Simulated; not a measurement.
Data:

```
CELL_PARAMETERS angstrom
      3.85488     0.00000     0.00000
      0.00000     3.85488     0.00000
      1.92744     1.92744     2.72581
ATOMIC_POSITIONS crystal
  Ga 0.00000 0.00000 0.00000
  P  0.75000 0.25000 0.50000
```

Space group of this cell: F-43m, zinc blende. The cell is taken as given.

Level of theory: r2SCAN (plane waves, PAW).

The current runs along the normal of the first two printed vectors; no spin-orbit coupling. Scaled by the factor s: all lengths (ions clamped). Meshes 12×12×12 and 8×8 across the current in all rows.

| s | mean pressure (GPa) | slowest mid-gap decay constant κ (1/Å) |
|---|---|---|
| 0.98 | 6.1 | 0.152 |
| 1.00 | 0.0 | 0.136 |
| 1.02 | -4.6 | ? |

Task: Take the slope of the slowest mid-gap decay constant κ against ln s from the two given rows, extrapolate to s = 1.02, and say what the run there gives.

Result: Slope = (0.152 − 0.136) / ln 0.98 = -0.792 1/Å. The line gives 0.136 + (-0.792) × ln 1.02 = 0.120 1/Å. The run gives 0.112 1/Å, 0.008 1/Å under the line, 53 % of the predicted step.
